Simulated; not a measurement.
**Step by step: formation energy of PtC (rock salt, Fm-3m) from the elements**

Subject: the formation energy of PtC (rock salt, Fm-3m) from the elements. Reaction: C (graphite) + Pt (fcc) → PtC (rock salt). A negative value means that the right-hand side lies lower. The value is per atom of the solid.

PtC (rock salt, Fm-3m), 2 atoms in the cell; this is a structure built by hand that this text hasn't matched to a measured one. Conventional cell: a = b = c = 4.429 Å, α = β = γ = 90.00°.

Method: PAW, neutral cells at 0 K with nuclei at rest, on structures from PBE+D3(BJ). The program runs with its PAW set soft_1. The runs are scalar-relativistic, without spin-orbit coupling.

Total energies of the cells in eV, at zero smearing width. They compare only within one column; the weights balance every element.

```
cell             atoms  weight    PBE+D3(BJ)
---------------  -----  ------  ------------
PtC (rock salt)      2      +4  -12773.63290
C (graphite)         4      −1   -1004.33948
Pt (fcc)             1      −4  -12525.47242
```

PBE+D3(BJ): 4 × (-12773.63290) − (-1004.33948) − 4 × (-12525.47242) = 11.698 eV; dividing by 8 atoms gives 1.46 eV/atom.

What follows from the PBE+D3(BJ) value: A formula unit of PtC has 2 atoms, so it forms with 1.4622 × 2 = 2.924 eV, or 282.1 kJ/mol at 96.485 kJ/mol per eV.
